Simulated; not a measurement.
## A computed series for TlCl: response to strain

Consider TlCl in the CsCl type structure (space group Pm-3m, No. 221; a = 3.769 Å). Axes: x, y, z lie along the cube axes.

Strains are applied to the cell and any free atomic positions relax; under biaxial strain the out-of-plane vector relaxes too.

All numbers come from DFT with PBEsol, PAW potentials and a 420 eV plane-wave cutoff, no spin-orbit coupling.

Notes on the quantities. in-plane stress: mean in-plane stress (compression positive).

```json
[
 {"variant": "base", "band gap": "1.79 eV", "ratio −ε⊥/ε∥": "–", "in-plane stress": "–"},
 {"variant": "biaxial strain −2.50 %, plane normal [111], relaxed out of plane", "band gap": "1.72 eV", "ratio −ε⊥/ε∥": "1.33", "in-plane stress": "+1.1 GPa"},
 {"variant": "biaxial strain −2.08 %, plane normal [111], relaxed out of plane", "band gap": "1.73 eV", "ratio −ε⊥/ε∥": "1.26", "in-plane stress": "+0.9 GPa"},
 {"variant": "biaxial strain −1.67 %, plane normal [111], relaxed out of plane", "band gap": "1.74 eV", "ratio −ε⊥/ε∥": "1.21", "in-plane stress": "+0.7 GPa"},
 {"variant": "biaxial strain −1.25 %, plane normal [111], relaxed out of plane", "band gap": "1.76 eV", "ratio −ε⊥/ε∥": "1.15", "in-plane stress": "+0.5 GPa"},
 {"variant": "biaxial strain −0.83 %, plane normal [111], relaxed out of plane", "band gap": "1.77 eV", "ratio −ε⊥/ε∥": "1.08", "in-plane stress": "+0.4 GPa"},
 {"variant": "biaxial strain +0.42 %, plane normal [111], relaxed out of plane", "band gap": "1.81 eV", "ratio −ε⊥/ε∥": "–", "in-plane stress": "-0.2 GPa"},
 {"variant": "biaxial strain +0.83 %, plane normal [111], relaxed out of plane", "band gap": "1.82 eV", "ratio −ε⊥/ε∥": "0.98", "in-plane stress": "-0.4 GPa"},
 {"variant": "biaxial strain +1.25 %, plane normal [111], relaxed out of plane", "band gap": "1.83 eV", "ratio −ε⊥/ε∥": "0.95", "in-plane stress": "-0.5 GPa"},
 {"variant": "biaxial strain +2.08 %, plane normal [111], relaxed out of plane", "band gap": "1.84 eV", "ratio −ε⊥/ε∥": "0.88", "in-plane stress": "-0.9 GPa"}
]
```

Spin-orbit coupling, missing from the scalar runs, can matter with Tl. Stability against distortions was not tested.
